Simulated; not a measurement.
**Worked sum: formation energy of MgSnSe2 (P-3m1) from the elements**

We look at the formation energy of MgSnSe2 (P-3m1) from the elements. Reaction: Mg (hcp) + Sn (white tin) + 2 Se (P3₁21) → MgSnSe2 (P-3m1). Negative: the products are lower in energy. The value is per atom of the solid.

MgSnSe2 (P-3m1), 4 atoms in the cell; this is a structure built by hand that this text hasn't matched to a measured one. Conventional cell: a = b = 4.000 Å, c = 6.880 Å, α = β = 90.00°, γ = 120.00°.

The program with PAW potentials; structures come from PBE+D3(BJ) relaxations, nuclei static, no net charge. The program runs with its default PAW set. Other levels take these structures. The lattices are those relaxed with PBE+D3(BJ), so at other levels the solids can be strained, which adds to the spread. The PAW files were made for PBE and serve at the other functionals too. Space groups of crystals are read within 0.01 Å. The runs are scalar-relativistic, without spin-orbit coupling.

Total energies of the cells in eV, at zero smearing width. They compare only within one column; the weights balance every element.

```
cell             atoms  weight     r2SCAN+D4           LDA
---------------  -----  ------  ------------  ------------
MgSnSe2 (P-3m1)      4      +2  -18925.14442  -18550.73864
Mg (hcp)             2      −1   -3852.86159   -3803.20682
Sn (white tin)       2      −1  -12077.30681  -11759.05431
Se (P3₁21)           3    −4/3  -16434.67718  -16149.75143
```

r2SCAN+D4: 2 × (-18925.14442) − (-3852.86159) − (-12077.30681) − 4/3 × (-16434.67718) = -7.218 eV; dividing by 8 atoms gives -0.90 eV/atom.

LDA: 2 × (-18550.73864) − (-3803.20682) − (-11759.05431) − 4/3 × (-16149.75143) = -6.214 eV; dividing by 8 atoms gives -0.78 eV/atom.

What follows from the r2SCAN+D4 value: A formula unit of MgSnSe2 has 4 atoms, so it forms with -0.9022 × 4 = -3.609 eV, or -348.2 kJ/mol at 96.485 kJ/mol per eV.
